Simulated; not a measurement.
**The (111) surface of fcc Pd in its 1x1 cell, outermost plane spacing 2.28 Å in the ideal cut**

Level of theory: r2SCAN, at the PBE geometry (plane waves to 500 eV, PAW).

Model: 6-atom slab, 11.4 Å thick at the start, 15x15x1 mesh, Fermi-Dirac 0.1 eV, dipole correction, single point; on the structure that PBE left under its start's symmetry; no spin, no spin-orbit, no U.

The surface energy (mean of both faces) is 99 meV/Å². The work function of the top face comes out as 5.20 eV and the cost is roughly 30 core-seconds.
